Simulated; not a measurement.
The reference is NaF in the rock salt structure (space group Fm-3m, No. 225; a = 4.702 Å). Axes: x, y, z lie along the cube axes.

Structures relaxed with Kohn–Sham DFT with the PBE functional, run with PAW and 420 eV plane waves, no SOC.

Base:

Simulated powder pattern, Mo Kα, λ = 0.71073 Å (kinematic, ideal powder, no thermal factors, no anomalous dispersion; the 14 strongest lines at most, above 2 %, up to 2θ = 40°):

```
2θ (°)  I/Imax (%)    hkl
------  ----------  -----
15.05          2.1  (111)
17.39          100  (200)
24.69           64  (220)
29.04          2.1  (311)
30.36           19  (222)
35.20          7.9  (400)
39.51           19  (420)
```

The change: strain tensor (xx, yy, zz, yz, xz, xy) = (+0.14, −1.74, +0.60, −0.36, +1.29, +0.65) %; the atoms relax in the strained cell.

After the change:

Simulated powder pattern, Mo Kα, λ = 0.71073 Å (kinematic, ideal powder, no thermal factors, no anomalous dispersion; the 14 strongest lines at most, above 2 %, up to 2θ = 40°):

```tsv
2θ (°)	I/Imax (%)	hkl
17.29	100	(002)
17.37	99	(200)
17.70	93	(020)
24.28	33	(202)
24.73	31	(220)
24.75	31	(0 2 -2)
24.93	61	(2 0 -2)
25.07	30	(2 -2 0)
30.15	15	(222)
30.27	14	(2 -2 2)
30.52	14	(2 2 -2)
30.95	13	(-2 2 2)
34.99	7.9	(004)
39.85	9.0	(4 -2 0)
```

The indices refer to the base's conventional cell; one index is shown for lines that coincide. The space group is now P-1 (No. 2).

No phonon test of stability was made.
